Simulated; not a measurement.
# Parameter sweep on Sb2S3 (Pnma, 20 atoms in the cell)

```
CELL_PARAMETERS angstrom
     11.67150     0.00000     0.00000
      0.00000     3.80282     0.00000
      0.00000     0.00000    11.24324
ATOMIC_POSITIONS crystal
  Sb 0.85735 0.75000 0.46558
  Sb 0.14265 0.25000 0.53442
  Sb 0.64265 0.25000 0.96558
  Sb 0.35735 0.75000 0.03442
  Sb 0.96694 0.25000 0.17308
  Sb 0.03306 0.75000 0.82692
  Sb 0.53306 0.75000 0.67308
  Sb 0.46694 0.25000 0.32692
  S  0.87593 0.75000 0.06147
  S  0.12407 0.25000 0.93853
  S  0.62407 0.25000 0.56147
  S  0.37593 0.75000 0.43853
  S  0.04854 0.75000 0.37923
  S  0.95146 0.25000 0.62077
  S  0.45146 0.25000 0.87923
  S  0.54854 0.75000 0.12077
  S  0.30025 0.25000 0.18855
  S  0.69975 0.75000 0.81145
  S  0.19975 0.75000 0.68855
  S  0.80025 0.25000 0.31145
```

Base run A: PBE, PAW files, self-consistent single point.

Its settings: basis.ecutwfc = 420 eV; kpoints.mp_grid.grid = 1 3 2; hamiltonian.xc = pbe; hamiltonian.pseudopotentials = {kind: paw} (the program's default PAW files); scf.occupations.method = fixed.

The starting cell comes from a database of computed structures (which also holds hypothetical and non-ambient phases and stackings), without a prior relaxation at this level. Its lattice was rescaled by a random factor within 2.5 % of one. Spin-orbit coupling is off. In the base run, with a pressure of about 4 GPa the cell is away from its equilibrium volume at this level. The program's pressure includes its estimate of the finite-basis (Pulay) stress.

ΔF is the free energy per atom less that of run A. 

The first pressure column holds the program's estimate of the finite-basis (Pulay) stress, which hides part of the cutoff error; the other is without it.

In some runs the Pulay estimate is large (up to 11 GPa), a sign of a cutoff far from converged.

Runs:
- B: lattice scaled by 0.97
- C: lattice scaled by 0.97; basis.ecutwfc: 420 eV → 250 eV
- D: lattice scaled by 0.985
- E: lattice scaled by 0.985; basis.ecutwfc: 420 eV → 250 eV
- F: lattice scaled by 1.015
- G: lattice scaled by 1.015; basis.ecutwfc: 420 eV → 250 eV
- H: lattice scaled by 1.03
- I: lattice scaled by 1.03; basis.ecutwfc: 420 eV → 250 eV
- J: basis.ecutwfc: 420 eV → 250 eV

```tsv
run	ΔF (meV/atom)	pressure (GPa)	largest force (eV/Å)	gap on the mesh (eV)	pressure at a fixed set of plane waves (GPa)
A	0.00	3.67	0.569	1.337	3.65
B	102.0	11.93	1.639	1.246	11.91
C	331.2	12.08	1.677	1.293	0.62
D	37.8	7.41	1.050	1.298	7.39
E	265.5	7.62	1.089	1.344	-3.37
F	-14.8	0.60	0.193	1.363	0.58
G	212.6	0.76	0.224	1.398	-9.30
H	-9.6	-1.91	0.369	1.377	-1.93
I	214.2	-1.78	0.320	1.410	-11.28
J	231.8	3.87	0.597	1.383	-6.83
```

Run G against A: The free energy rises by 213 meV/atom, the pressure goes from 3.67 to 0.76 GPa, the largest force goes from 0.569 to 0.224 eV/Å and the gap on the mesh goes from 1.337 to 1.398 eV.

Run F against A: The free energy drops by 14.8 meV/atom, the pressure goes from 3.67 to 0.60 GPa, the largest force goes from 0.569 to 0.193 eV/Å and the gap on the mesh goes from 1.337 to 1.363 eV.

Keys are those of the program.
